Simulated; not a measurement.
# S on the 1x1 (0001) surface of hexagonal WC (cut with top plane W), one in a 2x1 cell, started at the site 'hollow W-W-W'

Host crystal: hexagonal WC, a metal or without a clear band gap (PBE).

These are PBE (plane waves to 420 eV, PAW) values and carry that method's errors.

Slab: 15 atoms, 8.4 Å thick at the start under the adsorbate (thin: gaps and levels are the slab's own); k 6x12x1, smearing 0.1 eV, dipole-corrected; 6 atoms held, the rest relaxed; symmetry of the start imposed; no spin, no spin-orbit, no U, no dispersion correction. At the end it is bonded to 3 W. In PBE this state lies 0.70 eV over the lowest of the starts that converged ('over C at depth 1.4 Å').

```json
{
 "adsorption energy against ⅛ S8(g)": "-230 kJ/mol",
 "work_function_of_the_top_face": "5.19 eV",
 "change_of_the_work_function": "0.29 eV",
 "change_of_the_step_from_the_bottom_to_the_top_vacuum_level_against_the_clean_slab": "0.28 eV",
 "energy_released_by_relaxation": "0.82 eV",
 "height of the binding atom over the mean of the host atoms within 0.3 Å of the top one": "1.751 Å",
 "nearest_host_atoms_of_the_binding_atom": "W at 2.41 Å, W at 2.44 Å, C at 3.53 Å",
 "largest_move_of_a_host_atom": "0.05 Å",
 "cost": "about 7 core-minutes (a rough figure)"
}
```

A negative adsorption energy means that the adsorbate is more stable on the surface than in its reference.
